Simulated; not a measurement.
Consider a (111) superlattice of 4 double layers of AlSb and 5 of InSb (both in the zinc blende type), in-plane lattice that of AlSb; the cell holds Al4Sb9In5.

Computed with PBE (plane waves to 420 eV, PAW). Scalar-relativistic, without spin–orbit coupling; with elements this heavy it can move edges by tenths of an eV. Its k-point mesh 9×9×1, Fermi–Dirac width 0.01 eV.

### Question
Predict its period and gap.

### Answer
* **period**: 34.26 Å
* **in-plane lattice vector**: 4.402 Å
* **strain of bulk InSb held on this lattice, in plane and along the normal**: -6.18 %, then +3.84 %
* **PBE gap of the superlattice over the mesh and listed points off it**: under 0.05 eV, a closing that PBE's small gaps can cause
